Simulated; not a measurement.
Consider this model of amorphous Hf22O50 on hcp Ti (0001). The frame is taken from a snapshot of dynamics held at 300 K (mean kinetic temperature of the stretch 324 K), run with the CHGNet potential and a short-range wall. O atoms were pushed apart under 1.9 Å during the dynamics, to hinder bonds among them. The film was packed at a set density and make-up, and crystal atoms are held in the hot stages. The stretch lasted under a few ps.

```
CELL_PARAMETERS angstrom
      8.81591     0.00000     0.00000
      0.00000    10.17974     0.00000
      0.00000     0.00000    19.88003
ATOMIC_POSITIONS crystal
  Ti 0.14829 0.06852 0.00668
  Ti 0.96688 0.34382 0.02765
  Ti 0.11864 0.58001 0.00401
  Ti 0.98408 0.81307 0.98377
  Ti 0.46396 0.09561 0.02378
  Ti 0.30890 0.32378 0.01305
  Ti 0.47701 0.59165 0.01795
  Ti 0.30656 0.85218 0.02383
  Ti 0.83200 0.11322 0.01711
  Ti 0.65113 0.33438 0.02404
  Ti 0.81532 0.59044 0.00523
  Ti 0.67296 0.81924 0.01615
  Ti 0.00000 0.16666 0.13208
  Ti 0.16667 0.41667 0.13208
  Ti 0.00000 0.66667 0.13208
  Ti 0.16667 0.91666 0.13208
  Ti 0.33333 0.16666 0.13208
  Ti 0.50001 0.41667 0.13208
  Ti 0.33333 0.66667 0.13208
  Ti 0.50001 0.91666 0.13208
  Ti 0.66667 0.16666 0.13208
  Ti 0.83333 0.41667 0.13208
  Ti 0.66667 0.66667 0.13208
  Ti 0.83333 0.91666 0.13208
  Ti 0.16667 0.08333 0.24907
  Ti 0.00000 0.33333 0.24907
  Ti 0.16667 0.58334 0.24907
  Ti 0.00000 0.83333 0.24907
  Ti 0.50001 0.08333 0.24907
  Ti 0.33333 0.33333 0.24907
  Ti 0.50001 0.58334 0.24907
  Ti 0.33333 0.83333 0.24907
  Ti 0.83333 0.08333 0.24907
  Ti 0.66667 0.33333 0.24907
  Ti 0.83333 0.58334 0.24907
  Ti 0.66667 0.83333 0.24907
  Ti 0.04540 0.19726 0.36021
  Ti 0.19963 0.45626 0.37353
  Ti 0.02338 0.68184 0.38741
  Ti 0.18547 0.95607 0.38314
  Ti 0.37415 0.21255 0.34837
  Ti 0.53511 0.46403 0.36154
  Ti 0.36545 0.71773 0.37153
  Ti 0.52526 0.94996 0.37059
  Ti 0.69615 0.18710 0.35362
  Ti 0.87366 0.43617 0.37944
  Ti 0.69714 0.70542 0.39522
  Ti 0.85601 0.92787 0.36420
  Hf 0.11054 0.77966 0.80005
  Hf 0.40409 0.48464 0.79831
  Hf 0.94375 0.11016 0.77169
  Hf 0.69872 0.74961 0.71442
  Hf 0.07770 0.59843 0.67164
  Hf 0.83926 0.58193 0.86456
  Hf 0.67882 0.28859 0.87375
  Hf 0.36761 0.87127 0.67730
  Hf 0.41989 0.49846 0.63667
  Hf 0.53855 0.17082 0.72015
  Hf 0.55520 0.95171 0.51245
  Hf 0.31942 0.05264 0.85663
  Hf 0.25564 0.26718 0.48453
  Hf 0.23804 0.76578 0.52578
  Hf 0.09513 0.32220 0.89109
  Hf 0.43248 0.76726 0.90167
  Hf 0.59558 0.39635 0.50480
  Hf 0.75549 0.91447 0.86241
  Hf 0.89950 0.29091 0.62536
  Hf 0.18628 0.09489 0.60087
  Hf 0.84121 0.13021 0.49454
  Hf 0.80657 0.64770 0.54205
  O  0.62861 0.46590 0.83688
  O  0.76906 0.29050 0.43050
  O  0.37908 0.07458 0.66269
  O  0.41580 0.37270 0.43674
  O  0.74397 0.01535 0.56111
  O  0.66433 0.04061 0.43397
  O  0.48860 0.65895 0.69508
  O  0.92299 0.92028 0.76888
  O  0.01288 0.69396 0.51516
  O  0.03933 0.51950 0.91831
  O  0.30388 0.39345 0.86677
  O  0.96488 0.78974 0.88103
  O  0.98796 0.01645 0.43585
  O  0.61058 0.66329 0.94685
  O  0.84064 0.69988 0.64220
  O  0.50219 0.18795 0.81565
  O  0.79330 0.94629 0.95727
  O  0.96730 0.62100 0.77482
  O  0.30369 0.17667 0.94416
  O  0.26624 0.93347 0.77700
  O  0.24574 0.61777 0.59473
  O  0.49267 0.36056 0.71050
  O  0.29351 0.67846 0.83097
  O  0.15282 0.92091 0.57871
  O  0.76865 0.19222 0.71510
  O  0.16277 0.77182 0.69368
  O  0.28579 0.65754 0.95936
  O  0.38494 0.35079 0.56202
  O  0.76465 0.11093 0.83866
  O  0.89645 0.33678 0.83618
  O  0.73044 0.27388 0.55937
  O  0.52515 0.93200 0.86352
  O  0.99643 0.18324 0.95768
  O  0.24416 0.48071 0.71445
  O  0.35786 0.09218 0.52494
  O  0.71271 0.73684 0.81023
  O  0.73080 0.52925 0.45887
  O  0.02777 0.15095 0.67240
  O  0.06575 0.34651 0.43509
  O  0.23305 0.90738 0.90804
  O  0.58606 0.91169 0.70503
  O  0.43528 0.82122 0.58831
  O  0.62352 0.52805 0.58034
  O  0.63822 0.17653 0.95982
  O  0.03210 0.21982 0.55013
  O  0.13171 0.15701 0.82694
  O  0.67550 0.78348 0.50286
  O  0.66522 0.99953 0.06660
  O  0.38450 0.85042 0.44980
  O  0.95056 0.47765 0.61213
```

All values below come from PBE, scalar-relativistic without spin-orbit coupling (plane waves to 420 eV, PAW). Sampling: a 2×2×1 Γ-centred mesh; Fermi-Dirac width 0.1 eV; no spin polarisation.

### Question
What static pressure (without the ions' kinetic part) does the frame have on this sampling and cutoff?

### Answer
0.18 GPa

### Question
Give the forces on the atoms.

### Answer

```json
[
 {"atom": "Ti1", "Fx": "0.12", "Fy": "0.61", "Fz": "0.68"},
 {"atom": "Ti2", "Fx": "0.89", "Fy": "-0.51", "Fz": "-0.68"},
 {"atom": "Ti3", "Fx": "1.66", "Fy": "-0.37", "Fz": "-0.03"},
 {"atom": "Ti4", "Fx": "-0.75", "Fy": "0.97", "Fz": "-0.23"},
 {"atom": "Ti5", "Fx": "1.46", "Fy": "-0.45", "Fz": "-1.56"},
 {"atom": "Ti6", "Fx": "0.03", "Fy": "0.49", "Fz": "0.75"},
 {"atom": "Ti7", "Fx": "-0.43", "Fy": "-0.62", "Fz": "0.57"},
 {"atom": "Ti8", "Fx": "0.01", "Fy": "-1.35", "Fz": "-0.17"},
 {"atom": "Ti9", "Fx": "-0.80", "Fy": "-1.11", "Fz": "-0.58"},
 {"atom": "Ti10", "Fx": "-0.40", "Fy": "0.15", "Fz": "-0.24"},
 {"atom": "Ti11", "Fx": "-1.33", "Fy": "-0.57", "Fz": "1.22"},
 {"atom": "Ti12", "Fx": "-1.03", "Fy": "0.79", "Fz": "0.24"},
 {"atom": "Ti13", "Fx": "0.47", "Fy": "0.02", "Fz": "0.44"},
 {"atom": "Ti14", "Fx": "0.33", "Fy": "0.37", "Fz": "0.17"},
 {"atom": "Ti15", "Fx": "-0.17", "Fy": "0.07", "Fz": "-0.44"},
 {"atom": "Ti16", "Fx": "-0.45", "Fy": "0.15", "Fz": "0.06"},
 {"atom": "Ti17", "Fx": "-0.58", "Fy": "0.11", "Fz": "-0.12"},
 {"atom": "Ti18", "Fx": "-0.45", "Fy": "0.08", "Fz": "-0.07"},
 {"atom": "Ti19", "Fx": "-0.16", "Fy": "-0.02", "Fz": "0.60"},
 {"atom": "Ti20", "Fx": "0.40", "Fy": "-0.07", "Fz": "0.07"},
 {"atom": "Ti21", "Fx": "0.19", "Fy": "-0.35", "Fz": "0.21"},
 {"atom": "Ti22", "Fx": "-0.35", "Fy": "0.55", "Fz": "0.68"},
 {"atom": "Ti23", "Fx": "0.00", "Fy": "-0.51", "Fz": "0.25"},
 {"atom": "Ti24", "Fx": "0.13", "Fy": "0.17", "Fz": "-0.17"},
 {"atom": "Ti25", "Fx": "-0.03", "Fy": "-0.27", "Fz": "0.20"},
 {"atom": "Ti26", "Fx": "-0.15", "Fy": "0.29", "Fz": "0.27"},
 {"atom": "Ti27", "Fx": "0.00", "Fy": "0.08", "Fz": "0.29"},
 {"atom": "Ti28", "Fx": "0.21", "Fy": "-0.10", "Fz": "0.22"},
 {"atom": "Ti29", "Fx": "0.29", "Fy": "-0.38", "Fz": "-0.52"},
 {"atom": "Ti30", "Fx": "-0.38", "Fy": "0.70", "Fz": "-0.45"},
 {"atom": "Ti31", "Fx": "-0.29", "Fy": "0.40", "Fz": "-0.18"},
 {"atom": "Ti32", "Fx": "-0.08", "Fy": "0.29", "Fz": "0.20"},
 {"atom": "Ti33", "Fx": "0.43", "Fy": "-0.32", "Fz": "-0.29"},
 {"atom": "Ti34", "Fx": "-0.12", "Fy": "0.67", "Fz": "-0.14"},
 {"atom": "Ti35", "Fx": "-0.11", "Fy": "0.10", "Fz": "0.77"},
 {"atom": "Ti36", "Fx": "-0.23", "Fy": "0.08", "Fz": "0.73"},
 {"atom": "Ti37", "Fx": "0.23", "Fy": "-0.42", "Fz": "0.29"},
 {"atom": "Ti38", "Fx": "0.21", "Fy": "0.15", "Fz": "-0.31"},
 {"atom": "Ti39", "Fx": "0.50", "Fy": "0.70", "Fz": "0.13"},
 {"atom": "Ti40", "Fx": "0.19", "Fy": "0.00", "Fz": "-0.22"},
 {"atom": "Ti41", "Fx": "-0.40", "Fy": "-0.67", "Fz": "0.82"},
 {"atom": "Ti42", "Fx": "0.13", "Fy": "0.55", "Fz": "-0.15"},
 {"atom": "Ti43", "Fx": "-0.45", "Fy": "-0.57", "Fz": "0.07"},
 {"atom": "Ti44", "Fx": "-0.86", "Fy": "-0.43", "Fz": "-1.29"},
 {"atom": "Ti45", "Fx": "-0.15", "Fy": "-0.10", "Fz": "0.93"},
 {"atom": "Ti46", "Fx": "0.38", "Fy": "0.66", "Fz": "-0.29"},
 {"atom": "Ti47", "Fx": "-0.26", "Fy": "-0.75", "Fz": "-0.23"},
 {"atom": "Ti48", "Fx": "0.11", "Fy": "0.76", "Fz": "0.46"},
 {"atom": "Hf49", "Fx": "0.05", "Fy": "1.15", "Fz": "0.57"},
 {"atom": "Hf50", "Fx": "-0.14", "Fy": "1.33", "Fz": "-0.62"},
 {"atom": "Hf51", "Fx": "0.00", "Fy": "1.34", "Fz": "-0.68"},
 {"atom": "Hf52", "Fx": "-0.87", "Fy": "-0.10", "Fz": "-1.44"},
 {"atom": "Hf53", "Fx": "-0.69", "Fy": "-0.38", "Fz": "0.32"},
 {"atom": "Hf54", "Fx": "0.04", "Fy": "-0.32", "Fz": "-0.32"},
 {"atom": "Hf55", "Fx": "1.33", "Fy": "-1.09", "Fz": "0.75"},
 {"atom": "Hf56", "Fx": "-0.02", "Fy": "-0.57", "Fz": "1.38"},
 {"atom": "Hf57", "Fx": "-0.12", "Fy": "-0.04", "Fz": "-1.09"},
 {"atom": "Hf58", "Fx": "1.31", "Fy": "-0.04", "Fz": "-0.53"},
 {"atom": "Hf59", "Fx": "-1.05", "Fy": "-0.75", "Fz": "1.91"},
 {"atom": "Hf60", "Fx": "1.05", "Fy": "0.45", "Fz": "0.18"},
 {"atom": "Hf61", "Fx": "-0.79", "Fy": "-0.91", "Fz": "-0.41"},
 {"atom": "Hf62", "Fx": "-0.75", "Fy": "-0.54", "Fz": "-0.82"},
 {"atom": "Hf63", "Fx": "-0.42", "Fy": "-0.05", "Fz": "0.70"},
 {"atom": "Hf64", "Fx": "-0.09", "Fy": "-0.52", "Fz": "0.26"},
 {"atom": "Hf65", "Fx": "-0.18", "Fy": "-0.95", "Fz": "0.21"},
 {"atom": "Hf66", "Fx": "0.59", "Fy": "0.48", "Fz": "-0.64"},
 {"atom": "Hf67", "Fx": "-1.34", "Fy": "-0.02", "Fz": "0.76"},
 {"atom": "Hf68", "Fx": "1.61", "Fy": "0.75", "Fz": "0.28"},
 {"atom": "Hf69", "Fx": "-0.08", "Fy": "-0.69", "Fz": "-1.11"},
 {"atom": "Hf70", "Fx": "0.04", "Fy": "0.15", "Fz": "0.49"},
 {"atom": "O71", "Fx": "-1.06", "Fy": "1.20", "Fz": "-0.94"},
 {"atom": "O72", "Fx": "-0.72", "Fy": "-0.95", "Fz": "0.94"},
 {"atom": "O73", "Fx": "-0.83", "Fy": "0.45", "Fz": "0.16"},
 {"atom": "O74", "Fx": "0.09", "Fy": "0.04", "Fz": "-1.59"},
 {"atom": "O75", "Fx": "-0.10", "Fy": "0.37", "Fz": "0.12"},
 {"atom": "O76", "Fx": "0.95", "Fy": "0.97", "Fz": "-0.68"},
 {"atom": "O77", "Fx": "1.00", "Fy": "0.06", "Fz": "0.98"},
 {"atom": "O78", "Fx": "-0.41", "Fy": "-0.16", "Fz": "0.35"},
 {"atom": "O79", "Fx": "1.05", "Fy": "0.41", "Fz": "-1.07"},
 {"atom": "O80", "Fx": "-1.29", "Fy": "-0.42", "Fz": "-0.87"},
 {"atom": "O81", "Fx": "-0.13", "Fy": "-0.04", "Fz": "-0.33"},
 {"atom": "O82", "Fx": "-0.74", "Fy": "-0.43", "Fz": "0.40"},
 {"atom": "O83", "Fx": "0.62", "Fy": "0.48", "Fz": "-0.10"},
 {"atom": "O84", "Fx": "0.74", "Fy": "0.47", "Fz": "-0.88"},
 {"atom": "O85", "Fx": "0.60", "Fy": "0.30", "Fz": "0.22"},
 {"atom": "O86", "Fx": "-1.14", "Fy": "-0.01", "Fz": "0.02"},
 {"atom": "O87", "Fx": "0.75", "Fy": "-0.77", "Fz": "-0.03"},
 {"atom": "O88", "Fx": "1.07", "Fy": "-0.29", "Fz": "-1.32"},
 {"atom": "O89", "Fx": "-0.03", "Fy": "-0.08", "Fz": "0.39"},
 {"atom": "O90", "Fx": "0.24", "Fy": "0.22", "Fz": "-0.69"},
 {"atom": "O91", "Fx": "0.39", "Fy": "-1.50", "Fz": "0.67"},
 {"atom": "O92", "Fx": "0.01", "Fy": "0.41", "Fz": "-0.24"},
 {"atom": "O93", "Fx": "1.01", "Fy": "-1.90", "Fz": "-1.42"},
 {"atom": "O94", "Fx": "-0.54", "Fy": "-1.40", "Fz": "-0.03"},
 {"atom": "O95", "Fx": "-1.02", "Fy": "1.02", "Fz": "-1.55"},
 {"atom": "O96", "Fx": "-0.14", "Fy": "0.11", "Fz": "0.76"},
 {"atom": "O97", "Fx": "1.27", "Fy": "0.50", "Fz": "1.16"},
 {"atom": "O98", "Fx": "0.50", "Fy": "1.32", "Fz": "1.33"},
 {"atom": "O99", "Fx": "1.43", "Fy": "-1.78", "Fz": "-0.17"},
 {"atom": "O100", "Fx": "-0.19", "Fy": "0.60", "Fz": "0.25"},
 {"atom": "O101", "Fx": "0.12", "Fy": "0.01", "Fz": "0.72"},
 {"atom": "O102", "Fx": "0.19", "Fy": "0.58", "Fz": "-0.34"},
 {"atom": "O103", "Fx": "-0.32", "Fy": "0.44", "Fz": "-0.45"},
 {"atom": "O104", "Fx": "-0.35", "Fy": "0.67", "Fz": "-0.29"},
 {"atom": "O105", "Fx": "-0.33", "Fy": "0.45", "Fz": "-0.02"},
 {"atom": "O106", "Fx": "-0.46", "Fy": "-0.77", "Fz": "2.06"},
 {"atom": "O107", "Fx": "0.33", "Fy": "0.54", "Fz": "-0.90"},
 {"atom": "O108", "Fx": "1.00", "Fy": "0.07", "Fz": "1.20"},
 {"atom": "O109", "Fx": "0.21", "Fy": "0.27", "Fz": "-0.24"},
 {"atom": "O110", "Fx": "-0.18", "Fy": "-0.63", "Fz": "1.18"},
 {"atom": "O111", "Fx": "0.38", "Fy": "1.01", "Fz": "0.70"},
 {"atom": "O112", "Fx": "-0.06", "Fy": "0.74", "Fz": "-1.80"},
 {"atom": "O113", "Fx": "-1.22", "Fy": "-0.24", "Fz": "0.75"},
 {"atom": "O114", "Fx": "-0.20", "Fy": "0.75", "Fz": "0.02"},
 {"atom": "O115", "Fx": "0.57", "Fy": "-0.65", "Fz": "-0.62"},
 {"atom": "O116", "Fx": "-0.38", "Fy": "0.16", "Fz": "-0.60"},
 {"atom": "O117", "Fx": "0.42", "Fy": "-0.72", "Fz": "-1.08"},
 {"atom": "O118", "Fx": "-0.33", "Fy": "0.17", "Fz": "0.97"},
 {"atom": "O119", "Fx": "-0.25", "Fy": "0.47", "Fz": "-0.55"},
 {"atom": "O120", "Fx": "0.07", "Fy": "-1.20", "Fz": "0.29"}
]
```
(forces in eV/Å)
